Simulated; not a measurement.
**A computed series for SnO: response to strain**

Take SnO in the litharge type structure (space group P4/nmm, No. 129; a = 3.793 Å, c = 4.764 Å; layered, stacked along the Cartesian z axis) as the base. Axes: x, y, z lie along a, b, c of the conventional cell.

Strains are applied to the cell and any free atomic positions relax; under biaxial strain the out-of-plane vector relaxes too; under stress the whole cell relaxes.

Calculations: DFT with r2SCAN+rVV10, PAW potentials and a 500 eV plane-wave cutoff, without spin-orbit coupling.

Notes on the quantities. energy relative to the base: free energy F.

```json
[
 {"change": "base", "volume per atom": "17.14 Å³", "energy relative to the base": "0 meV/atom", "space group": "P4/nmm (No. 129)", "band gap": "zero"},
 {"change": "biaxial strain −0.38 %, plane normal [001]", "volume per atom": "17.05 Å³", "energy relative to the base": "–", "space group": "P4/nmm (No. 129)", "band gap": "zero"},
 {"change": "biaxial strain +1.80 %, plane normal [001]", "volume per atom": "17.53 Å³", "energy relative to the base": "–", "space group": "P4/nmm (No. 129)", "band gap": "0.33 eV"},
 {"change": "isotropic strain +5.69 %", "volume per atom": "20.23 Å³", "energy relative to the base": "+74 meV/atom", "space group": "P4/nmm (No. 129)", "band gap": "1.32 eV"},
 {"change": "uniaxial strain ε_xx = −0.65 %", "volume per atom": "17.03 Å³", "energy relative to the base": "+0.2 meV/atom", "space group": "Pmmn (No. 59)", "band gap": "zero"},
 {"change": "uniaxial strain ε_yy = +4.26 %", "volume per atom": "17.87 Å³", "energy relative to the base": "+10 meV/atom", "space group": "Pmmn (No. 59)", "band gap": "0.44 eV"},
 {"change": "tensor shear ε_yz = +1.38 %", "volume per atom": "17.14 Å³", "energy relative to the base": "+1.3 meV/atom", "space group": "P2_1/m (No. 11)", "band gap": "under 0.05 eV"},
 {"change": "uniaxial stress, 5 GPa tension along x", "volume per atom": "17.77 Å³", "energy relative to the base": "+27 meV/atom", "space group": "Pmmn (No. 59)", "band gap": "0.43 eV"},
 {"change": "uniaxial stress, 2 GPa compression along x", "volume per atom": "17.17 Å³", "energy relative to the base": "+7.2 meV/atom", "space group": "Pmmn (No. 59)", "band gap": "under 0.05 eV"},
 {"change": "uniaxial stress, 3 GPa compression along x", "volume per atom": "17.20 Å³", "energy relative to the base": "+14 meV/atom", "space group": "Pmmn (No. 59)", "band gap": "0.10 eV"}
]
```

The mesh was chosen for an insulator and is coarse for the gapless case. Stability under load was not tested beyond the relaxation. The final runs are not spin-polarised. A zero or small gap of SnO can be the functional's error rather than a property of the material.
